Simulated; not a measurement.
# Effect of O → C on BaTiO3

The reference is BaTiO3 (space group Amm2, No. 38; a = 3.971 Å, b = 5.784 Å, c = 5.836 Å).

One thing is altered: full substitution O → C; the structure is relaxed again.

Calculations: DFT with PBE, PAW potentials and a 420 eV plane-wave cutoff, without spin-orbit coupling, earlier PAW set. Settings: 11×11×11 k-points, 0.05 eV Fermi–Dirac smearing, for the changed cell.

```
quantity                                base          changed        shift
-----------------------------  -------------  ---------------  -----------
volume per atom                     13.40 Å³         15.15 Å³     +1.75 Å³
density                           5.78 g/cm³       4.85 g/cm³  -0.93 g/cm³
space group                    Amm2 (No. 38)  Pm-3m (No. 221)            –
shortest interatomic distance        1.845 Å          2.116 Å    +0.2704 Å
band gap                             2.40 eV             zero            –
```

Whether these cells are dynamically stable was not tested. As relaxed here, BaTiC3 is a hypothetical phase, not in the database extracts checked. The final runs are not spin-polarised. BaTiC3 has a high density of states at the Fermi level and may be magnetic at this level. This is not the structure that BaTiO3 has at room temperature and ambient pressure.
